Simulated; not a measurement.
BiVO₄ (I4₁/amd, No. 141, 12 atoms in the cell; start mp-545850; a measured phase of this formula has another space group)

Calculation: r²SCAN (plane waves, PAW).

Run with plane-wave cutoff 500 eV, 8×8×8 k mesh, Fermi–Dirac smearing 0.05 eV, no spin polarisation, scalar-relativistic PAW data made under PBE.

Cell (relaxed at this level):

```cif
data_Bi4O16V4
_chemical_formula_sum 'V4 Bi4 O16'
_space_group_name_H-M_alt 'I41/amd :1'
_space_group_IT_number 141
_space_group_name_Hall 'I 4bw 2bw -1bw'
_cell_length_a 7.30409
_cell_length_b 7.30409
_cell_length_c 6.44054
_cell_angle_alpha 90.000
_cell_angle_beta 90.000
_cell_angle_gamma 90.000
loop_
_atom_site_label
_atom_site_type_symbol
_atom_site_symmetry_multiplicity
_atom_site_Wyckoff_symbol
_atom_site_fract_x
_atom_site_fract_y
_atom_site_fract_z
_atom_site_occupancy
V1 V 4 b 0.00000 0.00000 0.50000 1
Bi1 Bi 4 a 0.00000 0.00000 0.00000 1
O1 O 16 h 0.31897 0.00000 0.08086 1
```
(The calculation used a cell of 12 atoms; values per cell refer to that cell.)

| Property | Value |
|---|---|
| band gap | 2.91 eV (on the SCF k mesh) |

Note: the relaxation could not lower the start's symmetry, so the cell can be a saddle point above a distorted one.

Spin–orbit coupling is not included; with these elements it can move the gap by several tenths of an eV or more.

Static lattice: no zero-point or thermal effects.

Computing time: around 2.7 core-minutes (rough).

A start named mp-… is a Materials Project structure, which need not be a measured phase.
